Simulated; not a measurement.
## A computed series for BN: response to strain

The parent structure is BN in the wurtzite structure (space group P6_3mc, No. 186).

```
BN
1.0
    2.54100     0.00000     0.00000
   -1.27050     2.20057     0.00000
    0.00000     0.00000     4.20330
B N
2 2
Direct
  0.33333   0.66667   0.00027
  0.66667   0.33333   0.50027
  0.33333   0.66667   0.37473
  0.66667   0.33333   0.87473
```

Cartesian axes are those of the cell as printed.

Strains are applied to the cell and any free atomic positions relax; under biaxial strain the out-of-plane vector relaxes too.

The values are results of an electronic-structure code, PBEsol, PAW, cutoff 420 eV, without spin-orbit coupling, not measurements.

```csv
change,out-of-plane strain,electron mass,smallest direct gap
base,–,"0.30 mₑ along c, 0.50 mₑ across (at K)",8.21 eV
"biaxial strain +0.60 %, plane normal [001], relaxed out of plane",-0.07 %,"0.30 mₑ out of plane, 0.50 mₑ in plane (at K)",[?]
"biaxial strain +1.20 %, plane normal [001], relaxed out of plane",-0.14 %,"0.28 mₑ out of plane, 0.47 mₑ in plane (at K)",8.03 eV
"biaxial strain +1.80 %, plane normal [001], relaxed out of plane",-0.21 %,"0.30 mₑ out of plane, 0.52 mₑ in plane (at K)",[?]
"biaxial strain +2.40 %, plane normal [001], relaxed out of plane",-0.28 %,"0.30 mₑ out of plane, 0.52 mₑ in plane (at K)",7.82 eV
"biaxial strain +3.00 %, plane normal [001], relaxed out of plane",-0.34 %,"0.30 mₑ out of plane, 0.49 mₑ in plane (at K)",[?]
```

Task: Fill in the withheld entries from the trend.

Result: 
- biaxial strain +0.60 %, plane normal [001], relaxed out of plane, smallest direct gap: 8.13 eV
- biaxial strain +1.80 %, plane normal [001], relaxed out of plane, smallest direct gap: 7.93 eV
- biaxial strain +3.00 %, plane normal [001], relaxed out of plane, smallest direct gap: 7.71 eV

Masses are band curvatures over ±0.01 Å⁻¹ around the edge. Gaps are read on the SCF mesh and a high-symmetry path. No phonon test of stability was made.
